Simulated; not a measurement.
Au on the (0001) surface of wurtzite GaN (2x2 N adatom at H3; a constructed slab, bottom: 3 H on 4 bottom sites), one in a cell of 36 Å², energies for each. Energies are against an atom of fcc Au, without zero-point or thermal terms; each row is named by its start (#2, #3: further inequivalent places of a kind).

Host crystal: wurtzite GaN, with a band gap (PBE, scalar-relativistic without spin-orbit coupling).

Calculation: PBE (plane waves to 420 eV, PAW).

Slab: 45 atoms, 13.4 Å thick at the start with caps and adatoms under the adsorbate (thin: gaps and levels are the slab's own); k 4x4x1, smearing 0.01 eV, dipole-corrected; 23 atoms held, the rest relaxed; each run with such symmetry as its start has; spin-polarised, no spin-orbit, no U, no dispersion correction.

A negative adsorption energy means that the adsorbate is more stable on the surface than in its reference. Starts that drift may end in the same place. Heights count from the host atoms within 0.3 Å of the top one. Moments of ungapped slabs depend on the mesh.

```csv
starting site,E_ads (eV),height (Å),nearest host atom (Å),bonded to,change of the vacuum step (eV),lateral drift (Å),moment (μB)
top N,1.23,1.98,N 1.98,N,-1.26,0.0,0.0
over Ga at depth 1.1 Å (the adsorbate broke or entered a bond of the host),0.88,0.88,N 2.08,Ga + N,-0.64,0.5,0.9
over Ga at depth 1.1 Å #2 (the adsorbate broke or entered a bond of the host),0.88,0.88,N 2.08,Ga + N,-0.64,0.5,0.9
hollow N-N-N over Ga at depth 1.8 Å,0.76,1.16,Ga 2.41,Ga,-0.72,0.0,1.0
```
